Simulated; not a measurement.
A geometry from early in the relaxation of a constructed model of the (000-1) surface of wurtzite ZnO, O-terminated, 2x2 O adatom at H3 (bottom of the slab: 2 H on 4 bottom sites).

Host crystal: wurtzite ZnO, with a band gap (PBE, scalar-relativistic without spin-orbit coupling).

```yaml
crystal:
  lattice:
    - [6.55898, 0.00000, 0.00000]
    - [-3.27949, 5.68024, 0.00000]
    - [0.00000, 0.00000, 30.00000]
  atoms:
    - { symbol: Zn, position: [0.33482, 0.16517, 0.31980] }
    - { symbol: Zn, position: [0.83203, 0.16798, 0.32896] }
    - { symbol: Zn, position: [0.33202, 0.66798, 0.32896] }
    - { symbol: Zn, position: [0.83482, 0.66518, 0.31980] }
    - { symbol: O, position: [0.16907, 0.33093, 0.34551] }
    - { symbol: O, position: [0.66439, 0.33561, 0.34580] }
    - { symbol: O, position: [0.16439, 0.83561, 0.34580] }
    - { symbol: O, position: [0.66907, 0.83093, 0.34551] }
    - { symbol: Zn, position: [0.16667, 0.33333, 0.41269] }
    - { symbol: Zn, position: [0.66667, 0.33333, 0.41269] }
    - { symbol: Zn, position: [0.16667, 0.83333, 0.41269] }
    - { symbol: Zn, position: [0.66667, 0.83333, 0.41269] }
    - { symbol: O, position: [0.33333, 0.16667, 0.43403] }
    - { symbol: O, position: [0.83333, 0.16667, 0.43403] }
    - { symbol: O, position: [0.33333, 0.66667, 0.43403] }
    - { symbol: O, position: [0.83333, 0.66667, 0.43403] }
    - { symbol: Zn, position: [0.33330, 0.16670, 0.50099] }
    - { symbol: Zn, position: [0.83336, 0.16660, 0.50106] }
    - { symbol: Zn, position: [0.33340, 0.66664, 0.50106] }
    - { symbol: Zn, position: [0.83329, 0.66671, 0.50106] }
    - { symbol: O, position: [0.16680, 0.33320, 0.52224] }
    - { symbol: O, position: [0.66642, 0.33318, 0.52221] }
    - { symbol: O, position: [0.16682, 0.83358, 0.52221] }
    - { symbol: O, position: [0.66666, 0.83334, 0.52222] }
    - { symbol: Zn, position: [0.16669, 0.33331, 0.58922] }
    - { symbol: Zn, position: [0.66664, 0.33331, 0.58920] }
    - { symbol: Zn, position: [0.16669, 0.83336, 0.58920] }
    - { symbol: Zn, position: [0.66667, 0.83333, 0.58925] }
    - { symbol: O, position: [0.33335, 0.16665, 0.61104] }
    - { symbol: O, position: [0.83349, 0.16700, 0.60995] }
    - { symbol: O, position: [0.33300, 0.66651, 0.60995] }
    - { symbol: O, position: [0.83351, 0.66649, 0.60995] }
    - { symbol: Zn, position: [0.33334, 0.16667, 0.67794] }
    - { symbol: Zn, position: [0.83120, 0.16240, 0.67711] }
    - { symbol: Zn, position: [0.33760, 0.66880, 0.67711] }
    - { symbol: Zn, position: [0.83121, 0.66879, 0.67711] }
    - { symbol: O, position: [0.16751, 0.33249, 0.69681] }
    - { symbol: O, position: [0.66498, 0.33249, 0.69681] }
    - { symbol: O, position: [0.16751, 0.83502, 0.69681] }
    - { symbol: O, position: [0.66667, 0.83333, 0.69613] }
    - { symbol: H, position: [0.33336, 0.16664, 0.26659] }
    - { symbol: H, position: [0.83335, 0.66665, 0.26659] }
    - { symbol: O, position: [0.00000, 0.50000, 0.72232] }
```

Slab: 43 atoms, 13.7 Å thick at the start with caps and adatoms (thin: gaps and levels are the slab's own); k 4x4x1, smearing 0.025 eV, dipole-corrected; one frame; held to the start's symmetry, so lower structures may exist; no spin (no spin-polarised run to compare, though such a face may carry moments), no spin-orbit, no U.

Task: Which of the free atoms feel forces over three tenths of the largest in PBE, and what are they? Held atoms (counted from 1): 9, 10, 11, 12, 13, 14, 15, 16.

Result: 

```json
[
 {"atom": "O43", "Fx (eV/Å)": "0.00", "Fy": "0.00", "Fz": "-0.97"},
 {"atom": "Zn1", "Fx (eV/Å)": "0.14", "Fy": "-0.08", "Fz": "-0.90"},
 {"atom": "Zn4", "Fx (eV/Å)": "0.14", "Fy": "-0.08", "Fz": "-0.90"},
 {"atom": "Zn34", "Fx (eV/Å)": "0.00", "Fy": "-0.51", "Fz": "0.68"},
 {"atom": "Zn35", "Fx (eV/Å)": "0.45", "Fy": "0.26", "Fz": "0.68"},
 {"atom": "Zn36", "Fx (eV/Å)": "-0.44", "Fy": "0.26", "Fz": "0.68"},
 {"atom": "Zn2", "Fx (eV/Å)": "-0.15", "Fy": "0.09", "Fz": "0.76"},
 {"atom": "Zn3", "Fx (eV/Å)": "-0.15", "Fy": "0.08", "Fz": "0.76"},
 {"atom": "O40", "Fx (eV/Å)": "0.00", "Fy": "0.00", "Fz": "-0.73"},
 {"atom": "O5", "Fx (eV/Å)": "-0.53", "Fy": "0.31", "Fz": "-0.38"},
 {"atom": "O8", "Fx (eV/Å)": "-0.53", "Fy": "0.31", "Fz": "-0.38"},
 {"atom": "Zn33", "Fx (eV/Å)": "0.00", "Fy": "0.00", "Fz": "0.67"},
 {"atom": "O6", "Fx (eV/Å)": "0.54", "Fy": "-0.31", "Fz": "0.18"},
 {"atom": "O7", "Fx (eV/Å)": "0.54", "Fy": "-0.31", "Fz": "0.18"},
 {"atom": "O37", "Fx (eV/Å)": "0.34", "Fy": "-0.20", "Fz": "-0.20"},
 {"atom": "O38", "Fx (eV/Å)": "-0.34", "Fy": "-0.20", "Fz": "-0.19"},
 {"atom": "O39", "Fx (eV/Å)": "0.00", "Fy": "0.40", "Fz": "-0.19"},
 {"atom": "O30", "Fx (eV/Å)": "0.00", "Fy": "0.08", "Fz": "-0.29"},
 {"atom": "O31", "Fx (eV/Å)": "-0.07", "Fy": "-0.04", "Fz": "-0.29"},
 {"atom": "O32", "Fx (eV/Å)": "0.07", "Fy": "-0.04", "Fz": "-0.30"}
]
```
